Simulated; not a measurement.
A periodic model of amorphous Si56H7 on silicon (001): Atoms 1 to 64 are the crystal's; the lateral cell is the crystal's, and c was relaxed.

```
CELL_PARAMETERS angstrom
     10.94000     0.00000     0.00000
      0.00000    10.94000     0.00000
      0.00000     0.00000    22.37998
ATOMIC_POSITIONS crystal
  Si 0.00728 0.25066 0.01216
  Si 0.25335 0.97851 0.00089
  Si 0.00780 0.73717 0.01814
  Si 0.26553 0.49386 0.02334
  Si 0.54833 0.19792 0.01706
  Si 0.70805 0.04212 0.01445
  Si 0.49976 0.74560 0.01154
  Si 0.75959 0.50204 0.01612
  Si 0.12836 0.37322 0.07584
  Si 0.37809 0.10982 0.06729
  Si 0.12655 0.87777 0.07195
  Si 0.38842 0.62288 0.07942
  Si 0.63010 0.36949 0.07174
  Si 0.87373 0.13000 0.07102
  Si 0.61714 0.88231 0.07166
  Si 0.87812 0.62403 0.08010
  Si 0.00048 0.00655 0.13210
  Si 0.25674 0.24508 0.13061
  Si 0.00539 0.50086 0.13825
  Si 0.25369 0.75498 0.13457
  Si 0.49746 0.00062 0.13693
  Si 0.75670 0.25583 0.13598
  Si 0.51059 0.49535 0.13671
  Si 0.74756 0.75854 0.13312
  Si 0.12737 0.13080 0.19378
  Si 0.37598 0.37561 0.19414
  Si 0.12599 0.63421 0.19611
  Si 0.37347 0.87958 0.19878
  Si 0.62500 0.13129 0.19471
  Si 0.87912 0.38082 0.19812
  Si 0.62822 0.63076 0.19615
  Si 0.87199 0.88595 0.19398
  Si 0.00402 0.25671 0.25701
  Si 0.25086 0.01182 0.25753
  Si 0.99912 0.76554 0.25532
  Si 0.25131 0.50717 0.25473
  Si 0.50023 0.25527 0.25612
  Si 0.74808 0.00925 0.25782
  Si 0.50034 0.75439 0.25863
  Si 0.75777 0.51320 0.25701
  Si 0.12580 0.38765 0.31664
  Si 0.37706 0.13509 0.32052
  Si 0.11870 0.89620 0.31709
  Si 0.36265 0.63970 0.31906
  Si 0.62770 0.38435 0.31266
  Si 0.87312 0.13872 0.31784
  Si 0.62027 0.88555 0.31999
  Si 0.87471 0.64587 0.31843
  Si 0.99814 0.02192 0.38106
  Si 0.24765 0.26229 0.37849
  Si 0.00417 0.52138 0.37496
  Si 0.24131 0.77877 0.38024
  Si 0.49675 0.01010 0.38463
  Si 0.74666 0.26473 0.37812
  Si 0.51397 0.52674 0.36775
  Si 0.74816 0.76900 0.38263
  Si 0.11998 0.15318 0.44366
  Si 0.34989 0.38166 0.44958
  Si 0.11745 0.65134 0.43907
  Si 0.36175 0.89921 0.44911
  Si 0.62709 0.13641 0.44061
  Si 0.86953 0.40469 0.43099
  Si 0.61555 0.64086 0.44018
  Si 0.87186 0.90227 0.44182
  Si 0.03568 0.52326 0.89990
  Si 0.47500 0.76802 0.59803
  Si 0.73566 0.37626 0.57970
  Si 0.84163 0.54226 0.62755
  Si 0.78556 0.12904 0.84865
  Si 0.02359 0.26358 0.62796
  Si 0.83869 0.23037 0.75663
  Si 0.77555 0.96624 0.91729
  Si 0.21805 0.55324 0.58577
  Si 0.92621 0.67675 0.85256
  Si 0.32725 0.78543 0.94442
  Si 0.23432 0.20644 0.60378
  Si 0.01520 0.79906 0.77603
  Si 0.97422 0.03253 0.62658
  Si 0.89728 0.39533 0.95541
  Si 0.56194 0.05678 0.85221
  Si 0.00028 0.30101 0.49478
  Si 0.33136 0.46730 0.82087
  Si 0.29505 0.40256 0.65052
  Si 0.80861 0.84724 0.74663
  Si 0.69019 0.16006 0.68610
  Si 0.53050 0.24006 0.91490
  Si 0.74671 0.51798 0.49663
  Si 0.68102 0.86694 0.57912
  Si 0.86441 0.78033 0.94129
  Si 0.04171 0.29609 0.73335
  Si 0.67523 0.66538 0.96134
  Si 0.13237 0.12529 0.95000
  Si 0.99190 0.77600 0.50281
  Si 0.02437 0.45592 0.57741
  Si 0.57135 0.26560 0.61462
  Si 0.60018 0.67179 0.86369
  Si 0.73798 0.30324 0.90094
  Si 0.73656 0.65674 0.70805
  Si 0.77789 0.96912 0.66127
  Si 0.23562 0.04028 0.51481
  Si 0.74856 0.02305 0.50778
  Si 0.18660 0.47080 0.73763
  Si 0.71806 0.38303 0.80618
  Si 0.16585 0.63467 0.96552
  Si 0.50827 0.37533 0.77572
  Si 0.52256 0.64369 0.68267
  Si 0.75433 0.58731 0.80528
  Si 0.86417 0.19376 0.55568
  Si 0.39040 0.67502 0.84835
  Si 0.44736 0.72042 0.49573
  Si 0.66497 0.86982 0.83679
  Si 0.54573 0.16572 0.76568
  Si 0.23904 0.75925 0.62102
  Si 0.38304 0.75787 0.75023
  Si 0.13533 0.11683 0.68981
  Si 0.18099 0.69724 0.72017
  Si 0.10800 0.90226 0.56703
  Si 0.28811 0.56948 0.48900
  Si 0.82015 0.69101 0.55217
  Si 0.49965 0.42723 0.67453
  H  0.09491 0.43894 0.85554
  H  0.47276 0.41577 0.41330
  H  0.07185 0.91121 0.80346
  H  0.29268 0.38144 0.86967
  H  0.04929 0.06309 0.90599
  H  0.41816 0.30681 0.49525
  H  0.21587 0.20688 0.91470
```

The numbers are results of PBE, scalar-relativistic without spin-orbit coupling (plane waves to 420 eV, PAW), not measurements.

The film was packed at random, melted and quenched on the CHGNet potential while the crystal's atoms were held, annealed with the faces free, and all was then relaxed with DFT. The hot cell started wider than the set density and was brought back towards it in steps. It is the lowest in DFT energy of 4 quenches. It is a model cell: composition and starting density were chosen by hand. No dispersion term was used.

Bonds are counted up to Si-Si 2.72 Å, Si-H 1.76 Å, H-H 0.90 Å.

**Question.** Which bonds join crystal and film, and how many per nm² of interface (two interfaces a cell)?

**Answer.** Si-Si: 27 (11.3 per nm²), Si-H: 3 (1.3 per nm²).

**Question.** Give the coordination and bond lengths of the film's atoms.

**Answer.** 
```
Property                                                          Value
-----------------------  ----------------------------------------------
Mean coordination of Si  4.00 (4 with 3, 49 with 4, 2 with 5, 1 with 6)
Mean coordination of H                        1.14 (6 with 1, 1 with 2)
Mean Si-Si bond                                2.409 Å (spread 0.079 Å)
Mean Si-H bond                                 1.503 Å (spread 0.001 Å)
Bond angle at Si                              mean 107.0°, spread 17.0°
```
